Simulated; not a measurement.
# Cubic perovskite PbTiO3 (cubic high-temperature phase)

Computed with revPBE (plane waves, PAW).

Numerical settings: plane-wave cutoff 520 eV, 8×8×8 k mesh, Fermi–Dirac smearing 0.01 eV, no spin polarisation, scalar-relativistic PAW data made under PBE.

Cell: relaxed at this level.

```json
{
 "volume_per_atom": "12.71 Å³/atom",
 "bulk modulus B0": "163 GPa",
 "lattice_constant_a": "3.991 Å",
 "band_gap": "1.70 eV",
 "smallest_direct_gap_on_the_k_points_sampled": "1.70 eV",
 "direct gap at Γ": "2.59 eV",
 "pressure derivative B′ of the bulk modulus": "4.5"
}
```

Measured, for comparison: equilibrium volume per atom 12.14 Å³/atom, lattice constant a 3.93 Å (0 K, cubic phase extrapolated to 0 K; as tabulated in Bilc et al. (2008), arXiv:0805.0753). Computed (rounded) less measured: equilibrium volume per atom +4.7 %, lattice constant a +1.6 %.

Note: the relaxation could not lower the start's symmetry, so the cell can be a saddle point above a distorted one.

Spin–orbit coupling is not included; with these elements it can move the gap by several tenths of an eV or more.

The computed numbers hold no vibrational or temperature effects.

It cost around 30 core-seconds (rough) of CPU time.
